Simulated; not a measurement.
The starting structures come from a database of crystals and need not be the phases stable at ambient conditions.

```
CELL_PARAMETERS angstrom
      3.90089     0.00000     0.00000
      0.00000     3.90089     0.00000
      0.00000     0.00000     3.90089
ATOMIC_POSITIONS crystal
  Sr 0.00000 0.00000 0.00000
  V  0.50000 0.50000 0.50000
  O  0.50000 0.00000 0.50000
  O  0.00000 0.50000 0.50000
  O  0.50000 0.50000 0.00000
```

Space group of this cell: Pm-3m, cubic perovskite. The cell is taken as given; by PBEsol+U its mean pressure is -7.9 GPa.

Signs of the converged moments (0: under 0.4 μB), in the order of the atoms: 0 + 0 0 0.

All runs by the program, plane waves and PAW, couplings at constrained moments in the imposed ferromagnetic order; the base is PBEsol+U (V 3.2 eV), and U stays unless a row says otherwise. In every run but the one with the smaller U, the electronic state breaks the cubic symmetry (the stress has trigonal shear components of about 1 GPa). Real SrVO3 is a paramagnetic metal.

J is given for unit vectors with both (i,j) and (j,i) in the sum; positive is ferromagnetic.

```json
[
 {"run": "base (metal)", "moment of V2 (μB, in a sphere of 0.41 times the shortest bond)": "0.96", "J to V2 at 3.90 Å in the base (meV)": "19.3", "mean-field T (K)": "820", "Tyablikov T (K)": "450"},
 {"run": "LDA in place of PBEsol (metal)", "moment of V2 (μB, in a sphere of 0.41 times the shortest bond)": "?", "J to V2 at 3.90 Å in the base (meV)": "?", "mean-field T (K)": "?", "Tyablikov T (K)": "?"},
 {"run": "PBE in place of PBEsol (metal)", "moment of V2 (μB, in a sphere of 0.41 times the shortest bond)": "?", "J to V2 at 3.90 Å in the base (meV)": "19.2", "mean-field T (K)": "?", "Tyablikov T (K)": "?"},
 {"run": "U_eff moved by -1 eV (metal)", "moment of V2 (μB, in a sphere of 0.41 times the shortest bond)": "0.89", "J to V2 at 3.90 Å in the base (meV)": "19.2", "mean-field T (K)": "710", "Tyablikov T (K)": "280"},
 {"run": "lattice scaled by 0.98 (metal)", "moment of V2 (μB, in a sphere of 0.41 times the shortest bond)": "0.90", "J to V2 at 3.90 Å in the base (meV)": "20.9", "mean-field T (K)": "830", "Tyablikov T (K)": "400"}
]
```

Task: Some entries are withheld; supply them.

Result: 
- LDA in place of PBEsol (metal), moment of V2 (μB, in a sphere of 0.41 times the shortest bond): 0.93
- LDA in place of PBEsol (metal), J to V2 at 3.90 Å in the base (meV): 19.0
- LDA in place of PBEsol (metal), mean-field T (K): 770
- LDA in place of PBEsol (metal), Tyablikov T (K): 380
- PBE in place of PBEsol (metal), moment of V2 (μB, in a sphere of 0.41 times the shortest bond): 0.97
- PBE in place of PBEsol (metal), mean-field T (K): 840
- PBE in place of PBEsol (metal), Tyablikov T (K): 480
